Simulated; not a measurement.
An input (PBE (plane waves to 420 eV, PAW, no spin-orbit coupling)):

Input:
```yaml
crystal:
  lattice:
    - [3.7959864131, 0, 0]
    - [0, 3.7959864131, 0]
    - [1.8979932066, -1.8979932066, 2.7874049545]
  atoms:
    - { symbol: Ga, position: [0, 0, 0] }
    - { symbol: P, position: [0.75, 0.75, 0.5] }
basis: { ecutwfc: 420, ecutrho_ratio: 4, xc_grid: 2, fft_grid_basis: typed }
kpoints: { mp_grid: { grid: [10, 10, 10] } }
hamiltonian:
  xc: pbe
  dispersion: none
  pseudopotentials: { kind: paw }
scf: { occupations: { method: fermi_dirac, width: 0.05 } }
relax: { f_tol: 0.005, max_steps: 50, cell: { stress_tol: 0.01, fix: [a, b, gamma] } }
output: { forces: true, stress: true }
checkpoint: { write: state.ck, write_every: 1000 }
```

Problem. Which symmetry and how many k-points will the program report, and about how many plane waves at Γ?

Solution. Space group I-4m2 (ITA 119) with 8 operations, k-points 102 of 1000, and 789 plane waves at Γ.

Problem. And the final pressure?

Solution. 2.44 GPa (compression positive).

The cells carry an imposed strain or load. Whether these cells are dynamically stable was not tested. The cell was made from GaP in the zinc blende structure (space group F-43m, No. 216) by this change: biaxial strain −2.50 %, plane normal [001], relaxed out of plane.
